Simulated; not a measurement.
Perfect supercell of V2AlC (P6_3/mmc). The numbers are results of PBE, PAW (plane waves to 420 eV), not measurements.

Input file:

Input:
```yaml
crystal:
  lattice:
    - [2.90544236, 0.0, 0.0]
    - [-1.45272118, 2.51618689, 0.0]
    - [0.0, 0.0, 13.13435792]
  atoms:
    - { symbol: Al, position: [0.3333333, 0.6666667, 0.25] }
    - { symbol: Al, position: [0.6666667, 0.3333333, 0.75] }
    - { symbol: V, position: [0.3333333, 0.6666667, 0.5850936] }
    - { symbol: V, position: [0.3333333, 0.6666667, 0.9149064] }
    - { symbol: V, position: [0.6666667, 0.3333333, 0.0850936] }
    - { symbol: V, position: [0.6666667, 0.3333333, 0.4149064] }
    - { symbol: C, position: [0.0, 0.0, 0.0] }
    - { symbol: C, position: [0.0, 0.0, 0.5] }
  supercell: [4, 4, 1]
basis:
  ecutwfc: 420
  ecutrho_ratio: 4
  xc_grid: 2
kpoints:
  mp_grid: { grid: [4, 4, 3] }
hamiltonian:
  xc: pbe
  dispersion: none
  pseudopotentials: { kind: paw }
scf:
  n_extra_bands: 115
  occupations: { method: fermi_dirac, width: 0.05 }
checkpoint:
  read: host.run
  write: host.mesh.run
  write_every: 1000
  write_wavefunctions: false
output:
  forces: true
  eigenvalues: true
  eigenstates:
    kpoints:
      - [0.0, 0.0, 0.0]
    e_range: [-1.0, 1.0]
    localisation: true
```

Log, shortened and rounded:

```
WARN dft: RAYON_NUM_THREADS=8 ignored (pool sized by the plan → 8); use --threads N
Pseudopotentials: kind: paw
Pseudopotential: Al, paw, valence charge 3
Pseudopotential: V, paw, valence charge 13
Pseudopotential: C, paw, valence charge 4
Functional definition: PBE
Crystal: 128 atoms, lattice volume = 1536.328 Å³
Basis set: ecut = 420 eV, 30049 PW (Γ), exchange–correlation on 160×160×180 points (8 copies of the dense FFT grid, shifted against one another)
Bands: 643, of which v1, the nominal top of the filled ones, is band 528 counted from 1 (527 counted from 0)
Symmetry: 384 space group operations
Space group: P63/mmc (ITA 194), of the structure as read, at distance tolerance 1.2e-4 Å
k-points: 8 of 48
Initial density: read from a saved state, or passed on in memory by an earlier SCF of this step, an earlier step, the calling program or the single point that …
Stability of the state it starts from, as read at its close in the unpolarized treatment …
Initial wavefunctions: pseudopotential atomic-orbital guess
Eigensolver: davidson
Functional: x = pbe(κ = 0.804, μ = 0.219515), c = pbe(β = 0.066725)
WARN: concurrent solve slots capped 8 → 3 …
iter 1 solved again at ethr=1.87e-7 eV; its pass at ethr=3.10e-3 eV (dr2=1.97e-3 eV) is discarded
SCF iter   1: F=—  HF=-211692.548953 eV  |F-HF|=—  |Δ(HF+E_count)|=         —  Δρ=2.50e-7  dr2=9.20e-10  ethr=1.87e-7  ⟨swp⟩=3.2  Hψ=30517  notcnv=0
all-band conjugate gradients solve this SCF's bands
preconditioner: auto → Kerker (q_TF=auto, 2.563 Å⁻¹)
SCF iter   2: F=—  HF=-211692.549153 eV  |F-HF|=—  |Δ(HF+E_count)|=   2.00e-4  Δρ=2.04e-7  dr2=6.23e-10  ethr=1.00e-12  ⟨swp⟩=3.9  Hψ=21602  notcnv=0
SCF iter   3: F=-211692.549153 eV  HF=-211692.549153 eV  |F-HF|=2.91e-10  |Δ(HF+E_count)|=  2.91e-11  Δρ=1.07e-7  dr2=1.65e-10  ethr=1.00e-12  ⟨swp⟩=1.0  Hψ=10320  notcnv=0
SCF 1 converged in 3 iterations: F = -211692.549153 eV  dr2 = 1.65e-10
NSCF: frozen V_eff on 1 k-points
SCF converged after 3 iterations
Free energy (F): -211692.549153 eV
Harris-Foulkes:  -211692.549153 eV  (|F-HF|=2.91e-10)
Internal energy: -211691.979620 eV  (E = F + TS)
E sigma→0 (E₀):  -211692.264386 eV
Entropy (-TS):   -0.569533 eV (-4.449 meV/atom)
Fermi energy:    13.713782 eV
--- Per-component energies (eV) ---
  E_band       = -10704.357273
  E_kinetic    = 25204.630108
  E_local      = -105555.407133  (includes V_loc(G=0)·N_el)
  E_nonlocal   = -1824.808657
  E_hartree    = 48957.110397
  E_xc         = -11231.084227
  E_vxc        = -13515.835193  (∫ρ·V_xc dr)
  E_paw        = -89306.794419  (= ΣΔE_a)
  E_vpaw       = -12927.177365  (= ΣTr[D̂ρ^β])
  E_aug_tail   = 0.015973  (compensation charges beyond the density's cutoff)
  E_ewald      = -77935.641660
  E_smearing   = -0.569533  (= −TS)
  E_closure    = 0.000000  (closes the sum)
  Σ components = -211692.549153   (vs F -211692.549153, Δ=0.00e0)
  [band-id]    e_kinetic+e_local+e_nonlocal+2·e_hartree+e_vxc+e_vpaw+e_augmentation_tail = -10704.361474   (vs E_band -10704.357273, Δ=-4.20e-3)
--- Forces (eV/Å), atoms counted from 1 ---
  atom   1  Al    -0.00000000     0.00000000    -0.00000000
  atom   2  Al    -0.00000000    -0.00000000     0.00000000
  atom   3  V      0.00000000    -0.00000000     0.00011416
  atom   4  V     -0.00000000    -0.00000000    -0.00011416
  atom   5  V     -0.00000000     0.00000000     0.00011416
  atom   6  V      0.00000000     0.00000000    -0.00011416
  atom   7  C      0.00000000     0.00000000     0.00000000
  atom   8  C      0.00000000     0.00000000    -0.00000000
  atom   9  Al    -0.00000000     0.00000000    -0.00000000
  atom  10  Al    -0.00000000    -0.00000000     0.00000000
  atom  11  V      0.00000000    -0.00000000     0.00011416
  atom  12  V     -0.00000000    -0.00000000    -0.00011416
  atom  13  V     -0.00000000     0.00000000     0.00011416
  atom  14  V      0.00000000     0.00000000    -0.00011416
  atom  15  C      0.00000000    -0.00000000    -0.00000000
  atom  16  C      0.00000000    -0.00000000    -0.00000000
  atom  17  Al    -0.00000000     0.00000000    -0.00000000
  atom  18  Al    -0.00000000    -0.00000000     0.00000000
  atom  19  V      0.00000000    -0.00000000     0.00011416
  atom  20  V      0.00000000    -0.00000000    -0.00011416
  atom  21  V     -0.00000000     0.00000000     0.00011416
  atom  22  V     -0.00000000     0.00000000    -0.00011416
  atom  23  C      0.00000000     0.00000000    -0.00000000
  atom  24  C     -0.00000000     0.00000000     0.00000000
  atom  25  Al    -0.00000000     0.00000000    -0.00000000
  atom  26  Al    -0.00000000    -0.00000000     0.00000000
  atom  27  V      0.00000000    -0.00000000     0.00011416
  atom  28  V     -0.00000000    -0.00000000    -0.00011416
  atom  29  V     -0.00000000     0.00000000     0.00011416
  atom  30  V      0.00000000     0.00000000    -0.00011416
  atom  31  C      0.00000000    -0.00000000    -0.00000000
  atom  32  C      0.00000000     0.00000000     0.00000000
  atom  33  Al    -0.00000000     0.00000000     0.00000000
  atom  34  Al    -0.00000000    -0.00000000     0.00000000
  atom  35  V      0.00000000    -0.00000000     0.00011416
  atom  36  V      0.00000000    -0.00000000    -0.00011416
  atom  37  V      0.00000000     0.00000000     0.00011416
  atom  38  V     -0.00000000     0.00000000    -0.00011416
  atom  39  C      0.00000000    -0.00000000     0.00000000
  atom  40  C      0.00000000     0.00000000    -0.00000000
  atom  41  Al    -0.00000000     0.00000000    -0.00000000
  atom  42  Al    -0.00000000    -0.00000000     0.00000000
  atom  43  V      0.00000000    -0.00000000     0.00011416
  atom  44  V      0.00000000    -0.00000000    -0.00011416
  atom  45  V     -0.00000000     0.00000000     0.00011416
  atom  46  V     -0.00000000     0.00000000    -0.00011416
  atom  47  C     -0.00000000    -0.00000000    -0.00000000
  atom  48  C      0.00000000     0.00000000     0.00000000
  atom  49  Al    -0.00000000     0.00000000    -0.00000000
  atom  50  Al     0.00000000    -0.00000000     0.00000000
  atom  51  V      0.00000000    -0.00000000     0.00011416
  atom  52  V     -0.00000000    -0.00000000    -0.00011416
  atom  53  V      0.00000000     0.00000000     0.00011416
  atom  54  V     -0.00000000     0.00000000    -0.00011416
  atom  55  C      0.00000000    -0.00000000     0.00000000
  atom  56  C      0.00000000    -0.00000000    -0.00000000
  atom  57  Al    -0.00000000     0.00000000    -0.00000000
  atom  58  Al     0.00000000    -0.00000000     0.00000000
  atom  59  V     -0.00000000    -0.00000000     0.00011416
  atom  60  V      0.00000000    -0.00000000    -0.00011416
  atom  61  V      0.00000000     0.00000000     0.00011416
  atom  62  V      0.00000000     0.00000000    -0.00011416
  atom  63  C      0.00000000    -0.00000000     0.00000000
  atom  64  C     -0.00000000    -0.00000000    -0.00000000
  atom  65  Al    -0.00000000     0.00000000     0.00000000
  atom  66  Al     0.00000000    -0.00000000     0.00000000
  atom  67  V     -0.00000000    -0.00000000     0.00011416
  atom  68  V      0.00000000    -0.00000000    -0.00011416
  atom  69  V     -0.00000000     0.00000000     0.00011416
  atom  70  V     -0.00000000     0.00000000    -0.00011416
  atom  71  C      0.00000000    -0.00000000     0.00000000
  atom  72  C     -0.00000000    -0.00000000     0.00000000
  atom  73  Al     0.00000000     0.00000000    -0.00000000
  atom  74  Al     0.00000000    -0.00000000     0.00000000
  atom  75  V     -0.00000000    -0.00000000     0.00011416
  atom  76  V      0.00000000    -0.00000000    -0.00011416
  atom  77  V      0.00000000     0.00000000     0.00011416
  atom  78  V     -0.00000000     0.00000000    -0.00011416
  atom  79  C      0.00000000    -0.00000000    -0.00000000
  atom  80  C      0.00000000     0.00000000     0.00000000
  atom  81  Al    -0.00000000     0.00000000    -0.00000000
  atom  82  Al     0.00000000    -0.00000000     0.00000000
  atom  83  V     -0.00000000    -0.00000000     0.00011416
  atom  84  V     -0.00000000    -0.00000000    -0.00011416
  atom  85  V      0.00000000     0.00000000     0.00011416
  atom  86  V     -0.00000000     0.00000000    -0.00011416
  atom  87  C      0.00000000    -0.00000000     0.00000000
  atom  88  C      0.00000000    -0.00000000    -0.00000000
  atom  89  Al     0.00000000     0.00000000    -0.00000000
  atom  90  Al     0.00000000    -0.00000000     0.00000000
  atom  91  V     -0.00000000    -0.00000000     0.00011416
  atom  92  V      0.00000000    -0.00000000    -0.00011416
  atom  93  V      0.00000000     0.00000000     0.00011416
  atom  94  V     -0.00000000     0.00000000    -0.00011416
  atom  95  C      0.00000000     0.00000000     0.00000000
  atom  96  C      0.00000000    -0.00000000     0.00000000
  atom  97  Al    -0.00000000     0.00000000     0.00000000
  atom  98  Al    -0.00000000    -0.00000000    -0.00000000
  atom  99  V     -0.00000000    -0.00000000     0.00011416
  atom 100  V     -0.00000000    -0.00000000    -0.00011416
  atom 101  V      0.00000000     0.00000000     0.00011416
  atom 102  V     -0.00000000     0.00000000    -0.00011416
  atom 103  C      0.00000000    -0.00000000    -0.00000000
  atom 104  C      0.00000000     0.00000000    -0.00000000
  atom 105  Al    -0.00000000     0.00000000     0.00000000
  atom 106  Al    -0.00000000    -0.00000000    -0.00000000
  atom 107  V     -0.00000000    -0.00000000     0.00011416
  atom 108  V     -0.00000000    -0.00000000    -0.00011416
  atom 109  V      0.00000000     0.00000000     0.00011416
  atom 110  V     -0.00000000     0.00000000    -0.00011416
  atom 111  C      0.00000000    -0.00000000     0.00000000
  atom 112  C      0.00000000    -0.00000000    -0.00000000
  atom 113  Al    -0.00000000     0.00000000     0.00000000
  atom 114  Al    -0.00000000    -0.00000000    -0.00000000
  atom 115  V      0.00000000    -0.00000000     0.00011416
  atom 116  V     -0.00000000    -0.00000000    -0.00011416
  atom 117  V      0.00000000     0.00000000     0.00011416
  atom 118  V     -0.00000000     0.00000000    -0.00011416
  atom 119  C      0.00000000     0.00000000    -0.00000000
  atom 120  C     -0.00000000     0.00000000     0.00000000
  atom 121  Al    -0.00000000     0.00000000     0.00000000
  atom 122  Al    -0.00000000    -0.00000000    -0.00000000
  atom 123  V      0.00000000    -0.00000000     0.00011416
  atom 124  V     -0.00000000    -0.00000000    -0.00011416
  atom 125  V      0.00000000     0.00000000     0.00011416
  atom 126  V     -0.00000000     0.00000000    -0.00011416
  atom 127  C      0.00000000    -0.00000000    -0.00000000
  atom 128  C      0.00000000    -0.00000000    -0.00000000
  max |Σ_I F_I| component: 1.88e-17 eV/Å
--- Band table (eV; the first three rows and the last of 8) ---
  k-point 0: bands = [bands 517 to 538 of 643] ["13.3655", "13.3655", "13.3655", "13.3655", "13.3655", "13.3655", "13.4255", "13.4255", "13.4411", "13.4411", "13.7735", "13.7735", "13.7735", "13.7735", "13.7735", "13.7735", "14.0234", "14.0234", "14.0234", "14.0234", "14.0234", "14.0234"]
  k-point 1: bands = [bands 517 to 538 of 643] ["13.3393", "13.3393", "13.3393", "13.3393", "13.3393", "13.3393", "13.4294", "13.4294", "13.4372", "13.4372", "13.8842", "13.8842", "13.8842", "13.8842", "13.8842", "13.8842", "14.0383", "14.0383", "14.0383", "14.0383", "14.0383", "14.0383"]
  k-point 2: bands = [bands 517 to 538 of 643] ["13.3466", "13.4801", "13.4868", "13.4891", "13.4975", "13.5200", "13.5200", "13.5213", "13.5213", "13.5668", "13.5668", "13.5884", "13.5884", "13.8055", "13.8055", "13.8130", "13.8130", "13.8180", "13.8593", "13.8855", "13.8855", "13.9477"]
  k-point 7: bands = [bands 517 to 538 of 643] ["13.3834", "13.3922", "13.3922", "13.5424", "13.5621", "13.5621", "13.5784", "13.5931", "13.6281", "13.6281", "13.6679", "13.6679", "13.7066", "13.7066", "13.8041", "13.8041", "13.8700", "13.8700", "13.9255", "13.9410", "13.9410", "14.0475"]
```
